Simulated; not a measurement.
# Pt, response to strain

Base system: Pt in the fcc (Cu type) structure (space group Fm-3m, No. 225; relaxed with 0.1 eV smearing).

```xyz
1
Lattice="0.0000 1.9599 1.9599 1.9599 0.0000 1.9599 1.9599 1.9599 0.0000" Properties=species:S:1:pos:R:3 pbc="T T T"
Pt     0.0000     0.0000     0.0000
```

Strains are applied to the cell and any free atomic positions relax.

Method: PBEsol/PAW, scalar-relativistic without spin-orbit coupling.

Candidates:
(a) isotropic strain +1.00 %
(b) isotropic strain −0.50 %
(c) isotropic strain −2.50 %

Notes on the quantities. energy relative to the base: free energy F.

Q: Order them by energy relative to the base, lowest first.

A: (b) isotropic strain −0.50 % (+3.1 meV/atom), (a) isotropic strain +1.00 % (+12 meV/atom), (c) isotropic strain −2.50 % (+84 meV/atom)

Stability against distortions was not tested. The final runs are not spin-polarised. Pt lies near a magnetic instability that expansion can trigger; it was not tested.
